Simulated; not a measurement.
## ZnSnAs2, response to strain

The parent structure is ZnSnAs2 in the chalcopyrite structure (space group I-42d, No. 122; a = 5.839 Å, c = 11.737 Å).

Strains are applied to the cell and any free atomic positions relax.

Computed with PBEsol, PAW, 420 eV (no SOC).

Notes on the quantities. pressure: mean of the normal stresses, compression positive; energy relative to the base: free energy F.

| case | volume per atom | pressure | energy relative to the base |
|---|---|---|---|
| base | 25.02 Å³ | 0.0 GPa | 0 meV/atom |
| isotropic strain +0.75 % | 25.58 Å³ | -1.3 GPa | +2.4 meV/atom |
| isotropic strain +1.50 % | 26.16 Å³ | -2.5 GPa | +9.2 meV/atom |
| isotropic strain +2.25 % | 26.74 Å³ | … | … |
| isotropic strain +3.00 % | 27.33 Å³ | -4.4 GPa | +35 meV/atom |

Q: Some entries are withheld; estimate them.

A: 
- isotropic strain +2.25 %, pressure: -3.5 GPa
- isotropic strain +2.25 %, energy relative to the base: +20 meV/atom

The mesh was chosen for an insulator and is coarse for the gapless case. Whether these cells are dynamically stable was not tested. All final runs are without spin polarisation.
